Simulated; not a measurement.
Input:

```
AgCl
1.0
    4.06712     0.00000     0.00000
    0.00000     4.06712     0.00000
    2.03356    -2.03356     2.71792
Ag Cl
1 1
Direct
  0.00000   0.00000   0.00000
  0.50000   0.50000   0.00000
```

No spin polarisation.

All numbers come from PBE, spin-orbit coupling left out. Settings: 10×10×10 k-points, 0.05 eV Fermi–Dirac smearing.

**Question.** Predict the pressure (mean of the normal stresses, compression positive).

**Answer.** -4.6 kbar.

**Question.** Estimate the smallest direct gap.

**Answer.** 2.85 eV.

**Question.** Predict the gap character.

**Answer.** Indirect, N → Γ.

The cells carry an imposed strain or load. Stability against distortions was not tested. The cell was made from AgCl in the rock salt structure (space group Fm-3m, No. 225) by this change: biaxial strain +2.50 %, plane normal [001], relaxed out of plane.
